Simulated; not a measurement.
Cell and atoms of amorphous Si₃₀N₄₄Ti₃:

```yaml
crystal:
  lattice:
    - [9.55219, 0.00000, 0.00000]
    - [0.00000, 9.55219, 0.00000]
    - [0.00000, 0.00000, 9.55219]
  atoms:
    - { symbol: Si, position: [0.48445, 0.64056, 0.91988] }
    - { symbol: Si, position: [0.09738, 0.29922, 0.74927] }
    - { symbol: Si, position: [0.66825, 0.36482, 0.88047] }
    - { symbol: Si, position: [0.95660, 0.84008, 0.96015] }
    - { symbol: Si, position: [0.76947, 0.71400, 0.38065] }
    - { symbol: Si, position: [0.20535, 0.99732, 0.87994] }
    - { symbol: Si, position: [0.96870, 0.47911, 0.98257] }
    - { symbol: Si, position: [0.24963, 0.24405, 0.20711] }
    - { symbol: Si, position: [0.14701, 0.87617, 0.18130] }
    - { symbol: Si, position: [0.97152, 0.02381, 0.69957] }
    - { symbol: Si, position: [0.72120, 0.07622, 0.04946] }
    - { symbol: Si, position: [0.04232, 0.55530, 0.29889] }
    - { symbol: Si, position: [0.87188, 0.02709, 0.31922] }
    - { symbol: Si, position: [0.93057, 0.69239, 0.76218] }
    - { symbol: Si, position: [0.15586, 0.82065, 0.61680] }
    - { symbol: Si, position: [0.41117, 0.81740, 0.66798] }
    - { symbol: Si, position: [0.44837, 0.19821, 0.98476] }
    - { symbol: Si, position: [0.67452, 0.82518, 0.10410] }
    - { symbol: Si, position: [0.10013, 0.08542, 0.41646] }
    - { symbol: Si, position: [0.53153, 0.51498, 0.38855] }
    - { symbol: Si, position: [0.68305, 0.99477, 0.54425] }
    - { symbol: Si, position: [0.43501, 0.36115, 0.68582] }
    - { symbol: Si, position: [0.96179, 0.25823, 0.20983] }
    - { symbol: Si, position: [0.00532, 0.52460, 0.55278] }
    - { symbol: Si, position: [0.63588, 0.68973, 0.64528] }
    - { symbol: Si, position: [0.26708, 0.43357, 0.96102] }
    - { symbol: Si, position: [0.30258, 0.58450, 0.15732] }
    - { symbol: Si, position: [0.32383, 0.75714, 0.34503] }
    - { symbol: Si, position: [0.25927, 0.35339, 0.48143] }
    - { symbol: Si, position: [0.43557, 0.93261, 0.08592] }
    - { symbol: N, position: [0.13227, 0.47033, 0.42919] }
    - { symbol: N, position: [0.73929, 0.69272, 0.20248] }
    - { symbol: N, position: [0.42193, 0.20960, 0.16476] }
    - { symbol: N, position: [0.39262, 0.33377, 0.87898] }
    - { symbol: N, position: [0.80835, 0.08660, 0.65356] }
    - { symbol: N, position: [0.63058, 0.14630, 0.45926] }
    - { symbol: N, position: [0.08235, 0.12333, 0.80542] }
    - { symbol: N, position: [0.36165, 0.04148, 0.95913] }
    - { symbol: N, position: [0.95168, 0.87034, 0.78432] }
    - { symbol: N, position: [0.60072, 0.51183, 0.97152] }
    - { symbol: N, position: [0.91423, 0.60975, 0.41413] }
    - { symbol: N, position: [0.61863, 0.34296, 0.70444] }
    - { symbol: N, position: [0.30660, 0.78756, 0.51566] }
    - { symbol: N, position: [0.80896, 0.91782, 0.02499] }
    - { symbol: N, position: [0.58023, 0.87704, 0.63427] }
    - { symbol: N, position: [0.42985, 0.41609, 0.50156] }
    - { symbol: N, position: [0.10106, 0.18926, 0.13366] }
    - { symbol: N, position: [0.52546, 0.79077, 0.01012] }
    - { symbol: N, position: [0.42234, 0.62118, 0.28439] }
    - { symbol: N, position: [0.63655, 0.40697, 0.28280] }
    - { symbol: N, position: [0.62661, 0.19428, 0.95422] }
    - { symbol: N, position: [0.16039, 0.69025, 0.23692] }
    - { symbol: N, position: [0.26480, 0.88032, 0.75305] }
    - { symbol: N, position: [0.24101, 0.19839, 0.38714] }
    - { symbol: N, position: [0.78471, 0.62916, 0.70236] }
    - { symbol: N, position: [0.07188, 0.66068, 0.65354] }
    - { symbol: N, position: [0.25447, 0.41749, 0.14592] }
    - { symbol: N, position: [0.03843, 0.95624, 0.29322] }
    - { symbol: N, position: [0.59452, 0.99015, 0.15730] }
    - { symbol: N, position: [0.94334, 0.18466, 0.39720] }
    - { symbol: N, position: [0.62753, 0.64340, 0.47029] }
    - { symbol: N, position: [0.80570, 0.15419, 0.18854] }
    - { symbol: N, position: [0.31759, 0.60828, 0.97957] }
    - { symbol: N, position: [0.11428, 0.90368, 0.01060] }
    - { symbol: N, position: [0.95745, 0.36596, 0.64187] }
    - { symbol: N, position: [0.47905, 0.65713, 0.73778] }
    - { symbol: N, position: [0.95627, 0.45068, 0.17259] }
    - { symbol: N, position: [0.95270, 0.65808, 0.94559] }
    - { symbol: N, position: [0.32272, 0.89482, 0.22323] }
    - { symbol: N, position: [0.10695, 0.41274, 0.88935] }
    - { symbol: N, position: [0.07550, 0.97559, 0.55929] }
    - { symbol: N, position: [0.77556, 0.90078, 0.41231] }
    - { symbol: N, position: [0.82531, 0.38224, 0.96022] }
    - { symbol: N, position: [0.25363, 0.31903, 0.65660] }
    - { symbol: Ti, position: [0.78046, 0.26460, 0.58016] }
    - { symbol: Ti, position: [0.59405, 0.20543, 0.27729] }
    - { symbol: Ti, position: [0.72845, 0.49915, 0.12851] }
```

Methods: PBE, scalar-relativistic without spin-orbit coupling; r2SCAN, scalar-relativistic without spin-orbit coupling; HSE06, scalar-relativistic without spin-orbit coupling. Neutral PBE cell, which sets geometry, pressure and energy: sampling: a 2×2×2 Γ-centred mesh; Fermi-Dirac width 0.02 eV; no spin polarisation. Exact exchange is cut at the faces of this 10 Å cell, which leaves hybrid gaps a finite-size error.

A CHGNet melt-quench gave the starting glass, which DFT then relaxed. N atoms were pushed apart under 1.9 Å during the dynamics, to hinder bonds among them. The hot cell started wider than the set density and was brought back towards it in steps. It is the lowest in DFT energy of 2 quenches. It is a model cell: composition and starting density were chosen by hand, and all elements were melted together. No dispersion term was used. Its density started from a set value of 3.05 and ended at 3.05 g/cm³. The quench (nominally 380 K/ps over its main leg) was far faster than any real one, so the model tends to hold more defects than a real film. One small periodic cell is one sample of the glass; other quenches scatter about these values. The volume was held where the preparation left it.

Task: Give the pressure and the spacing of the highest filled and lowest empty levels.

Result: 
The pressure on a 2×2×2 Γ-centred mesh is 24.9 kbar, the largest force and stress component on that mesh (the relaxation ran on the zone centre alone) is 0.09 eV/Å and 5.4 GPa and the gap between localised states on a 2×2×2 Γ-centred mesh (PBE) is 1.18 eV. The gap between localised states at the zone centre (PBE) is 1.21 eV and the gap between localised states at the zone centre (r2SCAN) is 1.52 eV. The gap between localised states at the zone centre (HSE06) comes out as 2.61 eV and the distance between the nearest levels spread over more than a fifth of the atoms or a third of the atoms of their main element (six at least) (PBE, zone centre) is 3.10 eV.

Task: At PBE and the zone centre, how localised are the states just below and above the Fermi level (participation number: the atoms over which a state spreads)?

Result: The highest filled state is spread over 3.3 atoms' worth, largest on N47, with weights by element (charge in smoothed Voronoi cells) N 0.88, Si 0.11, Ti 0.01. The lowest empty state is spread over 1.8 atoms' worth, largest on Ti75, with weights by element (charge in smoothed Voronoi cells) Ti 0.78, N 0.17, Si 0.06.

At PBE the levels at both edges of the gap are localised (band-tail or defect states), and the nearest spread-out levels lie 3.1 eV apart at the zone centre.

Cut-offs for bonds: Si-Si 2.60 Å, Si-N 2.10 Å, Si-Ti 2.78 Å, N-N 1.70 Å, N-Ti 2.54 Å, Ti-Ti 3.12 Å. Two cations that share two anions don't count as bonded, nor two that share one unless they lie closer than Si-Si 2.38 Å, Si-Ti 2.71 Å, Ti-Ti 3.04 Å.

Added carriers, by PBE, scalar-relativistic without spin-orbit coupling on the zone centre alone. Charged cells keep the cell fixed and stand in a uniform background, with no image correction, at a width of 0.01 eV; where the count is odd the moment is locked at 1 μB, unless the neutral cell bore moments. Each starts from the undistorted neutral geometry alone. PBE's self-interaction favours spread-out carriers, so it can miss traps that a hybrid finds.

Task: What happens at PBE when the cell takes an extra electron and the atoms relax?

Result: Relaxation lowers the charged cell by 0.24 eV. The largest moves are Ti75 0.11 Å, N36 0.10 Å, N55 0.07 Å, N42 0.06 Å. The level that holds the added charge spreads over 2.2 atoms' worth, most on Ti75 (weight 0.67): a localised (trapped) carrier, which neighbours of that atom can share. No bond crosses its cut-off with a change of over 0.15 Å (metal-metal contacts aside). Made neutral again at that geometry, the cell lies +0.32 eV from the neutral start (a closed shell was imposed there, with levels 0.55 eV apart, so this is an upper bound).

Task: What happens at PBE when the cell takes a hole and the atoms relax?

Result: Relaxation lowers the charged cell by 0.37 eV. The largest moves are N58 0.21 Å, Si23 0.11 Å, N57 0.07 Å, Si8 0.07 Å. The level that was emptied spreads over 3.1 atoms' worth, most on N47 (weight 0.53): a localised (trapped) carrier, which neighbours of that atom can share. No bond crosses its cut-off with a change of over 0.15 Å (metal-metal contacts aside). Made neutral again at that geometry, the cell lies +0.61 eV from the neutral start (a closed shell was imposed there, with levels 0.18 eV apart, so this is an upper bound).

A PBE run started with 1 μB on atoms that lack a bond or may hold spare charge lost its moments; other starts weren't tried.
